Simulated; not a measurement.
We consider AlN (model structure, Fm-3m, No. 225, 6 atoms in the cell), described by G0W0@PBEsol (unnamed code hard PAW, contour deformation).

The cell is the one relaxed with PBEsol. Conventional cell: a = 4.0453 Å, b = 4.0453 Å, c = 4.0453 Å, α = 90.00°, β = 90.00°, γ = 90.00°.

One run with a 6×6×2 mesh, response cutoff 150 eV and 380 empty bands, not extrapolated in mesh or basis; no spin–orbit coupling.

The 6-atom cell holds three primitive cells of the rocksalt structure, so its Γ also carries levels folded in from other k-points of the primitive cell. Some levels at Γ of the 6-atom cell in eV, each set counted from its highest filled level:

```csv
row,degeneracy,PBEsol,quasiparticle
1,1,-17.54,?
2,2,-15.45,?
3,2,-6.25,?
4,4,-0.85,-0.93
5,3,0.00,0.00
6,1,5.64,?
7,1 or more,6.43,?
```

### Question
Some entries are withheld; supply them.

### Answer

- 1, quasiparticle: -18.23
- 2, quasiparticle: -15.94
- 3, quasiparticle: -6.58
- 6, quasiparticle: 7.40
- 7, quasiparticle: 8.12

Levels within 5 meV count as one row.

Note: the relaxation could raise the start's symmetry but not lower it, so the cell can be a saddle point.

A model structure was made by putting elements into a prototype or built by hand; it is no filed structure, need not be a known phase, and can be a saddle point held by its symmetry.
